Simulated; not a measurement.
Structures of equal composition on the (100) surface of germanium: 1 pair of surface atoms bonded, C on one of 2 atoms of the third shell, Cl on every dangling bond; 1 pair of surface atoms bonded, C on one of 2 surface atoms, Cl on every dangling bond; 1 pair of surface atoms bonded, C on one of 2 atoms under the surface, Cl on every dangling bond. The slabs share one bottom face, and each structure is named by its start. These are constructed structures in small cells; real faces may alloy, dewet or reconstruct in larger ones, and not all known structures of the face are among them. Slabs of about 17 Å with all that they carry, Fermi-Dirac smearing of 0.025 eV. Bottom of the slabs: built like the top, H on every dangling bond, free. Relaxed from the named starts with such symmetry as they have, on meshes of like density; energies extrapolated to zero smearing; no spin-orbit coupling, no U. Spin-polarised runs, if any, are marked in brackets, and their order is one that fits the cell; the others ran without spin. Where a second, spin-polarised start was run, the lower counts.

Level of theory: PBE (plane waves to 420 eV, PAW).

Task: Rank these by energy per 1x1 cell (lowest first), as PBE gives it.

Result: 1 pair of surface atoms bonded, C on one of 2 atoms under the surface, Cl on every dangling bond (0.000 eV (like top atoms buckled by 1.0 Å), no gap over 0.04 eV on the mesh), 1 pair of surface atoms bonded, C on one of 2 surface atoms, Cl on every dangling bond (0.279 eV), 1 pair of surface atoms bonded, C on one of 2 atoms of the third shell, Cl on every dangling bond (0.400 eV, no gap over 0.04 eV on the mesh)
